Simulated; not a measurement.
Consider the energy of the reaction as written. Reaction: cell B → cell A. Negative: the products are lower in energy.

Cell A: a sheet of composition Pb2, 2 atoms, hexagonal cell of 4.93 Å (21.1 Å²), symmetry P-3m1, 0.9 Å thick under 16 Å of vacuum, in-plane vectors relaxed; planes from bottom to top: Pb × 2; a model cell; spin state with PBE: run without spin, k-point mesh 18×18×1.
```
Pb
1.0
    4.93231     0.00000     0.00000
   -2.46616     4.27151     0.00000
    0.00000     0.00000    17.10256
Pb
2
Direct
  0.33333   0.66667   0.52749
  0.66667   0.33333   0.47251
```

Cell B: a sheet of composition Pb2, 2 atoms, hexagonal cell of 5.19 Å (23.3 Å²), symmetry P6/mmm, 0.0 Å thick under 16 Å of vacuum, in-plane vectors relaxed; planes from bottom to top: Pb2, all atoms in one plane; a model cell; spin state with PBE: run without spin, k-point mesh 18×18×1.
```yaml
crystal:
  lattice:
    - [5.19155, 0.00000, 0.00000]
    - [-2.59577, 4.49601, 0.00000]
    - [0.00000, 0.00000, 16.00000]
  atoms:
    - { symbol: Pb, position: [0.33333, 0.66667, 0.50000] }
    - { symbol: Pb, position: [0.66667, 0.33333, 0.50000] }
```

Computed with an electronic-structure code (plane waves, PAW), the program's default PAW set, cutoff 420 eV, 500 eV for r2SCAN. The structures are at rest with PBE; other levels are single points on them. Neutral cells; Fermi-Dirac smearing of at most 0.10 eV in the solids, energies taken to zero width. The lattices are those relaxed with PBE, so at other levels the solids can be strained, which adds to the spread. A dispersion term (D3(BJ), or D4 for r2SCAN) was computed beside these levels and is taken off wherever the name lacks it. No zero-point or thermal terms. The runs are scalar-relativistic, without spin-orbit coupling. The cells' k-point meshes differ in density, so the last digit is unsettled. Cell A has symmetry P-3m1 and got no random move, so less symmetric positions, which may lie lower, weren't tried. Cell B has symmetry P6/mmm and got no random move, so less symmetric positions, which may lie lower, weren't tried.

### Question
Predict the value from r2SCAN.

### Answer
-0.51 eV, for cell B → cell A.

### Question
List the value at the remaining levels and say how far they part.

### Answer
```json
[
 {"Level": "PBE", "value (eV)": "-0.46", "less r2SCAN": "0.05"}
]
```

The levels span only 0.05 eV, too little to tell them apart.

The program is a code for electronic structure.
